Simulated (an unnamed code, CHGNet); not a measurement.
Os (hcp), prismatic {10-10} plane, cut in the gap of 1.59 Å, slip along 1/3<11-20>

One fault in a tilted periodic cell of 12 layers (14.312 Å high, held); atoms relax along the normal alone, which with the held height raises the peaks somewhat. Slip vector 2.754 Å long. Levels: PBE (unnamed code, plane waves, PAW) and the machine-learned potential CHGNet 0.3.0.

No spin-orbit coupling.

| fraction of slip | CHGNet γ (mJ/m²) | PBE γ (mJ/m²) |
|---|---|---|
| 0.000 | 0 | 0 |
| 0.083 | 26 | (withheld) |
| 0.167 | 126 | 732 |
| 0.250 | 272 | (withheld) |
| 0.333 | 420 | 1530 |
| 0.417 | 545 | 1610 |
| 0.500 | 603 | 1610 |
| 0.583 | 545 | 1620 |
| 0.667 | 420 | 1530 |
| 0.750 | 272 | (withheld) |
| 0.833 | 126 | 730 |
| 0.917 | 26 | (withheld) |

Q: Complete the blanks.

A: 
- 0.083, PBE γ (mJ/m²): 222
- 0.250, PBE γ (mJ/m²): 1230
- 0.750, PBE γ (mJ/m²): 1220
- 0.917, PBE γ (mJ/m²): 224

The PBE curve is flat near half the slip, at about 1610 mJ/m²; CHGNet peaks there at only 603 mJ/m². The two halves of the path are mirror images, so the small differences between them in PBE are numerical noise.
